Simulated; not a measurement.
Spinel ZnAl2O4, treated with RPBE (plane waves, PAW).

Numerical settings: plane-wave cutoff 520 eV, 8×8×8 k mesh, Fermi–Dirac smearing 0.01 eV, scalar-relativistic PAW data made under PBE.

Response to compression and expansion:

Shape and atoms are relaxed at each volume.

| V (Å³/atom) | P (GPa) | direct gap at Γ (eV) |
|---|---|---|
| 9.600 | 7.82 | 4.074 |
| 9.800 | 3.70 | 3.924 |
| 10.000 | -0.01 | 3.778 |
| 10.200 | -3.35 | 3.635 |
| 10.400 | -6.36 | 3.497 |

A straight line through the gaps at Γ against ln V gives a volume deformation potential dE_g(Γ)/d ln V of -7.2 eV: the gap at Γ widens under compression.

Note: the bulk modulus comes from volumes at which shape and atoms were relaxed.
